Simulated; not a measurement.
Starting geometry of a relaxation of a model of amorphous hafnium silicate (Hf18O38Si), as a machine-learned potential (CHGNet) left it. It is a model cell: composition and starting density were chosen by hand, and all elements were melted together.

```
Hf18O38Si
1.0
    9.05510     0.00000     0.00000
    0.00000     9.05510     0.00000
    0.00000     0.00000     9.05510
Hf O Si
18 38 1
Direct
  0.14745   0.15130   0.05682
  0.31915   0.91748   0.82585
  0.87297   0.23959   0.81916
  0.94309   0.81744   0.89437
  0.79241   0.71206   0.50765
  0.85541   0.05241   0.21942
  0.18843   0.63769   0.60474
  0.26739   0.57943   0.24243
  0.61950   0.40791   0.39904
  0.13580   0.95031   0.43645
  0.84818   0.47683   0.11457
  0.97613   0.36833   0.44084
  0.59502   0.60626   0.80578
  0.50729   0.25491   0.02433
  0.22283   0.47495   0.90960
  0.29140   0.24783   0.56252
  0.56500   0.03630   0.41182
  0.58677   0.80722   0.12981
  0.84313   0.85344   0.08687
  0.07353   0.55285   0.10288
  0.37941   0.72941   0.10800
  0.68302   0.63437   0.02894
  0.08561   0.02833   0.22934
  0.50242   0.25247   0.49811
  0.46040   0.52138   0.31912
  0.34323   0.03933   0.40643
  0.78965   0.72606   0.74023
  0.91075   0.13546   0.02304
  0.63743   0.16516   0.85014
  0.35638   0.08130   0.00601
  0.61209   0.03445   0.17343
  0.62822   0.80999   0.35416
  0.95604   0.30413   0.22594
  0.75024   0.16888   0.38456
  0.21141   0.73344   0.39114
  0.17463   0.86406   0.64537
  0.85848   0.31489   0.61784
  0.39402   0.69911   0.75611
  0.33341   0.10358   0.71823
  0.61057   0.95889   0.61536
  0.56633   0.88185   0.89159
  0.79793   0.42185   0.90650
  0.09912   0.64924   0.82803
  0.80904   0.53178   0.34204
  0.12396   0.94663   0.93065
  0.63248   0.55013   0.58520
  0.84478   0.99694   0.78425
  0.08980   0.29767   0.88344
  0.25625   0.43407   0.68943
  0.46582   0.43521   0.89579
  0.91341   0.88698   0.42299
  0.98240   0.59026   0.54445
  0.09067   0.16940   0.50415
  0.29053   0.34370   0.09887
  0.64858   0.34899   0.16687
  0.19301   0.43431   0.41854
  0.66062   0.99521   0.78278
```

Level of theory: PBE, scalar-relativistic without spin-orbit coupling (plane waves to 420 eV, PAW). Sampling: the zone centre alone; Fermi-Dirac width 0.02 eV; no spin polarisation. The cell is held.

Cut-offs for bonds: Hf-Hf 3.34 Å, Hf-O 2.66 Å, Hf-Si 2.89 Å, O-O 1.58 Å, O-Si 2.12 Å, Si-Si 2.60 Å. Two cations that share two anions don't count as bonded, nor two that share one unless they lie closer than Hf-Hf 3.25 Å, Hf-Si 2.81 Å, Si-Si 2.38 Å.

### Question
What does the relaxation do?

### Answer
The energy falls by 6 meV/atom in 13 steps, and the largest force component goes from 0.40 to 0.026 eV/Å. Self-consistency was reached. Stress components of up to 5.9 GPa stay. Mean coordination at one set of cut-offs (metal atoms count anions alone where O, N, F or Cl are present): Hf 6.11 to 6.22, O 3.00 to 3.05, Si 4.00 to 4.00.

### Question
Which 12 atoms move most, and how (Å, apart from the cell's own change and a common shift)?

### Answer

| atom | dx | dy | dz |
|---|---|---|---|
| O28 | -0.20 | 0.38 | 0.04 |
| Hf11 | 0.03 | -0.23 | -0.08 |
| O21 | 0.00 | -0.16 | -0.19 |
| O33 | 0.17 | -0.04 | 0.15 |
| O42 | -0.12 | 0.03 | -0.19 |
| O19 | -0.11 | 0.18 | -0.02 |
| O37 | -0.16 | 0.07 | -0.12 |
| O45 | -0.15 | 0.14 | -0.03 |
| O38 | -0.07 | -0.17 | 0.08 |
| Hf16 | 0.05 | -0.12 | 0.16 |
| O39 | 0.11 | -0.12 | 0.12 |
| Hf2 | -0.11 | -0.13 | 0.10 |
